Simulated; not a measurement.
Strongest site found for Al on several surfaces, against an atom of fcc Al.

Method: PBE (plane waves to 420 eV, PAW).

Counted are starts at which the adsorbate stayed whole and on top. Thin slabs; no dispersion, zero-point or thermal terms; negative values mean that Al is bound more strongly than in fcc Al, positive ones more weakly (not that a free atom wouldn't stick).

| surface, area an adsorbate | bonded to | E_ads (eV) | shortest bond to the host (Å) |
|---|---|---|---|
| rock-salt ZrN (100) (N + Zr on top), 42 Å² | N + 4 Zr | 0.42 | (withheld) |
| fcc Cu (111), 23 Å² | 3 Cu | 0.52 | 2.43 |
| hexagonal WC (0001) (W on top), 30 Å² | 3 W | (withheld) | 2.71 |
| hcp Ru (0001), 26 Å² | 3 Ru | -0.56 | (withheld) |
| bcc W (110), 29 Å² | 4 W | -0.42 | 2.58 |
| bcc Mo (110), 28 Å² | 4 Mo | -0.32 | 2.57 |
| rock-salt TaC (100) (C + Ta on top), 40 Å² | C + 4 Ta | 0.74 | (withheld) |

**Question.** Complete the blanks.

**Answer.** 
- rock-salt ZrN (100) (N + Zr on top), 42 Å², shortest bond to the host (Å): 1.98
- hexagonal WC (0001) (W on top), 30 Å², E_ads (eV): 0.30
- hcp Ru (0001), 26 Å², shortest bond to the host (Å): 2.49
- rock-salt TaC (100) (C + Ta on top), 40 Å², shortest bond to the host (Å): 2.03
